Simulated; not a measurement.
The reference is MgSe in the rock salt structure (space group Fm-3m, No. 225; a = 5.450 Å). Axes: x, y, z lie along the cube axes.

All numbers come from PBEsol (PAW, no SOC).

For the base:

The band gap is 1.78 eV and the valence-band top at Γ comes out as 0.00, 0.00, 0.00 eV.

One thing is altered: tensor shear ε_xy = +1.43 % (engineering shear γ = 0.0286), atoms relaxed at fixed cell.

**Question.** How does this affect the band gap?

**Answer.** The band gap falls by 0.164 eV to 1.61 eV.

**Question.** What happens to the stress?

**Answer.** The stress (xx, yy, zz, yz, xz, xy; compression positive) is (0.04, 0.04, -0.02, 0.00, 0.00, -1.23) GPa.

**Question.** How does this affect the valence-band top at Γ?

**Answer.** The valence-band top at Γ (three highest levels, from the VBM) changes from 0.00, 0.00, 0.00 eV to 0.00, -0.14, -0.28 eV.

**Question.** How does this affect the energy relative to the base?

**Answer.** The energy rises by 2.2 meV/atom.

The cells carry an imposed strain or load. Stability against distortions was not tested.
